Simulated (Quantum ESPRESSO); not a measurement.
**Worked example: self-consistent single point of AuAl2 (Fm-3m, 3 atoms in the cell) in Quantum ESPRESSO**

Computed with PBE, GBRV 1.5 ultrasoft (PBE) pseudopotentials (plane waves; Quantum ESPRESSO).

This input was run:

```fortran
&control
    calculation = 'scf'
    prefix = 'scf'
    outdir = './tmp'
    pseudo_dir = './'
    tprnfor = .true.
    tstress = .true.
/
&system
    ibrav = 0
    nat = 3
    ntyp = 2
    ecutwfc = 40
    ecutrho = 320
    occupations = 'smearing'
    smearing = 'gauss'
    degauss = 0.0036749
/
&electrons
    conv_thr = 1.0d-10
    mixing_beta = 0.3
/
ATOMIC_SPECIES
Al    26.9815  al_pbe_v1.uspp.F.UPF
Au   196.9666  au_pbe_v1.uspp.F.UPF
CELL_PARAMETERS angstrom
   0.00000000     2.93400000     2.93400000
   2.93400000     0.00000000     2.93400000
   2.93400000     2.93400000     0.00000000
ATOMIC_POSITIONS angstrom
Al    1.46700000    1.46700000    1.46700000
Al    4.40100000    4.40100000    4.40100000
Au    0.00000000    0.00000000    0.00000000
K_POINTS automatic
13 13 13  0 0 0
```

Log, with long lists cut:

```
     Message from routine setup:
     using ibrav=0 with symmetry is DISCOURAGED, use correct ibrav instead
     G-vector sticks info
     --------------------
     sticks:   dense  smooth     PW     G-vecs:    dense   smooth      PW
     Sum        1369     673    211                33079    11575    2085

     bravais-lattice index     =            0
     lattice parameter (alat)  =       7.8410  a.u.
     unit-cell volume          =     340.8842 (a.u.)^3
     number of atoms/cell      =            3
     number of atomic types    =            2
     number of electrons       =        17.00
     number of Kohn-Sham states=           13
     kinetic-energy cutoff     =      40.0000  Ry
     charge density cutoff     =     320.0000  Ry
     scf convergence threshold =      1.0E-10
     mixing beta               =       0.3000
     number of iterations used =            8  plain     mixing
     Exchange-correlation= SLA  PW   PBE  PBE
                           (   1   4   3   4   0   0   0)

     crystal axes: (cart. coord. in units of alat)
               a(1) = (   0.000000   0.707107   0.707107 )
               a(2) = (   0.707107   0.000000   0.707107 )
               a(3) = (   0.707107   0.707107   0.000000 )

     reciprocal axes: (cart. coord. in units 2 pi/alat)
               b(1) = ( -0.707107  0.707107  0.707107 )
               b(2) = (  0.707107 -0.707107  0.707107 )
               b(3) = (  0.707107  0.707107 -0.707107 )

     ./al_pbe_v1.uspp.F.UPF
     Pseudo is Ultrasoft + core correction, Zval =  3.0
     Using radial grid of  893 points,  3 beta functions with:
     Q(r) pseudized with  8 coefficients,  rinner =    0.900   0.900   0.900
                                                       0.900   0.900

     ./au_pbe_v1.uspp.F.UPF
     Pseudo is Ultrasoft + core correction, Zval = 11.0
     Using radial grid of  985 points,  7 beta functions with:
     Q(r) pseudized with  6 coefficients,  rinner =    1.900   1.900   1.900
                                                       1.900   1.900   1.900
                                                       1.900

     atomic species   valence    mass     pseudopotential
     Al                3.00    26.98150     Al( 1.00)
     Au               11.00   196.96660     Au( 1.00)

     48 Sym. Ops., with inversion, found

   Cartesian axes

     site n.     atom                  positions (alat units)
         1        Al     tau(   1) = (   0.3535534   0.3535534   0.3535534  )
         2        Al     tau(   2) = (   1.0606602   1.0606602   1.0606602  )
         3        Au     tau(   3) = (   0.0000000   0.0000000   0.0000000  )

     number of k points=    84  Gaussian smearing, width (Ry)=  0.0037
                       cart. coord. in units 2pi/alat
        k(    1) = (   0.0000000   0.0000000   0.0000000), wk =   0.0009103
        k(    2) = (   0.0543928   0.0543928  -0.0543928), wk =   0.0072827
        k(    3) = (   0.1087857   0.1087857  -0.1087857), wk =   0.0072827
   [... 81 lines left out ...]

     Dense  grid:    33079 G-vectors     FFT dimensions: (  45,  45,  45)

     Smooth grid:    11575 G-vectors     FFT dimensions: (  32,  32,  32)

     Initial potential from superposition of free atoms

     starting charge      16.9949, renormalised to      17.0000

     Self-consistent Calculation

     iteration #  1     ecut=    40.00 Ry     beta= 0.30
     Davidson diagonalization with overlap
     ethr =  1.00E-02,  avg # of iterations =  3.7

     total energy              =    -128.40243802 Ry
     estimated scf accuracy    <       0.41189905 Ry

     iteration #  2     ecut=    40.00 Ry     beta= 0.30
     Davidson diagonalization with overlap
     ethr =  2.42E-03,  avg # of iterations =  2.0

     total energy              =    -128.48307570 Ry
     estimated scf accuracy    <       0.01802203 Ry

     iteration #  3     ecut=    40.00 Ry     beta= 0.30
     Davidson diagonalization with overlap
     ethr =  1.06E-04,  avg # of iterations =  4.4

     total energy              =    -128.48351672 Ry
     estimated scf accuracy    <       0.00843760 Ry

   [... 8 blocks of this kind left out ...]

     iteration # 12     ecut=    40.00 Ry     beta= 0.30
     Davidson diagonalization with overlap
     ethr =  1.03E-11,  avg # of iterations =  1.1

     total energy              =    -128.48434437 Ry
     estimated scf accuracy    <          1.4E-09 Ry

     iteration # 13     ecut=    40.00 Ry     beta= 0.30
     Davidson diagonalization with overlap
     ethr =  8.05E-12,  avg # of iterations =  2.0

     End of self-consistent calculation

          k = 0.0000 0.0000 0.0000 (  1459 PWs)   bands (ev):

    -0.4906   3.5782   3.5782   3.5782   4.6129   4.6129  13.2393  13.5824
    13.5824  13.5824  14.7630  14.7630  14.7630

          k = 0.0544 0.0544-0.0544 (  1447 PWs)   bands (ev):

    -0.4086   3.5523   3.6002   3.6002   4.6077   4.6077  12.2758  13.2630
    13.2630  13.3481  15.1209  15.1209  15.6791

   [... 82 blocks of this kind left out ...]

     the Fermi energy is    10.5731 ev

!    total energy              =    -128.48434437 Ry
     estimated scf accuracy    <          8.2E-12 Ry
     smearing contrib. (-TS)   =      -0.00006649 Ry
     internal energy E=F+TS    =    -128.48427787 Ry

     The total energy is F=E-TS. E is the sum of the following terms:
     one-electron contribution =      -6.77469457 Ry
     hartree contribution      =      18.00436306 Ry
     xc contribution           =     -70.92753103 Ry
     ewald contribution        =     -68.78641533 Ry

     convergence has been achieved in  13 iterations

     Forces acting on atoms (cartesian axes, Ry/au):

     atom    1 type  1   force =     0.00000000    0.00000000   -0.00000000
   [... zero for the other atoms too ...]

     Total force =     0.000000     Total SCF correction =     0.000000

          total   stress  (Ry/bohr**3)                   (kbar)     P=      126.34
   0.00085885  -0.00000000   0.00000000          126.34       -0.00        0.00
  -0.00000000   0.00085885   0.00000000           -0.00      126.34        0.00
   0.00000000   0.00000000   0.00085885            0.00        0.00      126.34

   JOB DONE.
```

The run converged in 13 iterations.

The starting cell has typed, rounded lattice constants, without a prior relaxation at this level. Its lattice was rescaled by a random factor within 2.5 % of one. With a pressure of about 13 GPa the cell is away from its equilibrium volume at this level.

Cost on one core of a shared machine: roughly 40 s.
